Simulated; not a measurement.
## Rock-salt VN (cubic form, which distorts at low temperature)

Calculation: PBE (PAW).

Settings: plane-wave cutoff 500 eV, 12×16×1 k mesh (along the axes of the cell as run), Fermi–Dirac smearing 0.05 eV, scalar-relativistic PAW data made under PBE.

Cell: relaxed at this level.

```
Property                             Result
--------------------------------  ---------
surface energy of the (110) face  1.75 J/m²
work function of the (110) face     4.05 eV
```

Note: symmetry holds this phase in the static bulk calculation, where it need not be a minimum.

The slab of 24 atoms is relaxed and unreconstructed in the plane, but it does not stay cubic inside: its (110) layers pair up, with short and long spacings alternating right through the centre. The surface energy, taken against the cubic bulk, includes the energy gained by this distortion and so depends on the slab's thickness.

Cost on a shared machine: very roughly 90 core-minutes.
